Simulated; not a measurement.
A bare Pd wire along [100], 25 atoms a period, relaxed period 2.738 Å, atoms relaxed at each strain.

| strain | energy (meV a period) | axial force (nN) |
|---|---|---|
| -0.015 | +52.1 | -4.31 |
| +0.015 | +40.0 | +2.96 |

Method: PBE (plane waves to 420 eV, PAW). Mesh 1×1×16. No spin polarisation, so a magnetic state wasn't tested. Isolated but for its images, in a box 19 Å wide. An idealised model, cut from bulk fcc Pd along [100], which left the fcc structure on relaxing: the wire shrank along its axis and widened across it, until its period fell below even the bulk nearest-neighbour distance (2.788 Å). Its core is now body-centred tetragonal, so the stiffness below is that of this collapsed form, not of fcc Pd along [100]. Symmetry and one short period hold its shape; lower forms weren't sought. Buckling under compression is shut out by symmetry and the short period. Energies are free energies at a Fermi–Dirac width of 0.05 eV, from the unstrained cell.

Largest distance between nuclei across the axis 13.0 Å.

Problem. Work out the axial stiffness dF/dε in two ways, and what it means for a modulus.

Solution. From the forces: (+2.96 − (-4.31))/0.030 = 242 nN. From the energies: (E₊ + E₋)/(ε² c) = 0.0921 eV/(0.015² × 2.738 Å) = 149.5 eV/Å = 240 nN. The two agree to within 2 %. A modulus needs an area, which is a convention at this size: a disc as wide as the nuclei (13.0 Å) gives 182 GPa, one 2.5 Å wider 128 GPa.
